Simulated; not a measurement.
## BP under load (space group R3m): band-edge transport data

Consider the following.

```
CELL_PARAMETERS angstrom
     -0.00796     2.25318     2.25318
      2.25318    -0.00796     2.25318
      2.25318     2.25318    -0.00796
ATOMIC_POSITIONS crystal
  B  0.99983 0.99983 0.99983
  P  0.25017 0.25017 0.25017
```

The numbers are results of PBEsol with spin-orbit coupling, rigid bands (plane waves, PAW), not measurements. Condition of this run: uniaxial stress along [111] of 2 GPa (compression positive) (the target of the relaxation). Geometry: cell and atoms relaxed with PBEsol, then loaded as said.

| Property | Value |
|---|---|
| band gap | 1.07 eV |
| electron conductivity mass (300 K, dilute) | 0.33 mₑ |
| hole conductivity mass (300 K, dilute) | 0.40 mₑ |
| effective density of states N_c (300 K) | 4.2e19 cm⁻³ |
| effective density of states N_v (300 K) | 1.4e19 cm⁻³ |
| density-of-states mass, electrons | 1.41 mₑ |
| density-of-states mass, holes | 0.67 mₑ |
| Seebeck coefficient, n-type 1e19 cm⁻³, 300 K | -337 μV/K |
| best n-type power factor at 300 K for τ = 10 fs (along x, y or z, which are alike here, not along or across the [111] load; densities from 1e16 to 1e21 cm⁻³ tried, whether or not they can be reached) | 19.9 μW/(cm·K²) at 1e20 cm⁻³ |
| Seebeck coefficient, p-type 1e19 cm⁻³, 300 K | 314 μV/K |
| best p-type power factor at 300 K for τ = 10 fs (along x, y or z, which are alike here; holes conduct better along [111]; densities from 1e16 to 1e21 cm⁻³ tried, whether or not they can be reached) | 14.7 μW/(cm·K²) at 1e20 cm⁻³ |

Rigid bands; masses and Seebeck coefficients take one relaxation time τ for all states and one kind of carrier; polarons and phonon drag are left out.
